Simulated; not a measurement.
Ta: response to strain

The reference is Ta in the bcc (W type) structure (space group Im-3m, No. 229; a = 3.320 Å; relaxed with 0.1 eV smearing). Axes: x, y, z lie along the cube axes.

Strains are applied to the cell and any free atomic positions relax.

Computed with Kohn–Sham DFT with the PBE functional, run with PAW and 420 eV plane waves, spin-orbit coupling left out.

Notes on the quantities. energy relative to the base: free energy F; pressure: mean of the normal stresses, compression positive.

```tsv
case	energy relative to the base	shortest interatomic distance	pressure
base	0 meV/atom	2.876 Å	0.0 GPa
uniaxial strain ε_zz = −3.00 %	+14 meV/atom	2.847 Å	6.3 GPa
uniaxial strain ε_zz = −2.50 %	+9.9 meV/atom	2.852 Å	5.2 GPa
uniaxial strain ε_zz = −1.50 %	+3.5 meV/atom	2.861 Å	3.0 GPa
uniaxial strain ε_zz = −1.00 %	+1.5 meV/atom	2.866 Å	2.0 GPa
uniaxial strain ε_zz = −0.50 %	+0.4 meV/atom	2.871 Å	1.0 GPa
uniaxial strain ε_zz = +0.50 %	+0.4 meV/atom	2.880 Å	-1.0 GPa
uniaxial strain ε_zz = +1.00 %	+1.5 meV/atom	2.885 Å	-1.9 GPa
uniaxial strain ε_zz = +2.00 %	+5.8 meV/atom	2.895 Å	-3.7 GPa
uniaxial strain ε_zz = +3.00 %	+13 meV/atom	2.905 Å	-5.4 GPa
```

No phonon test of stability was made. The final runs are not spin-polarised.
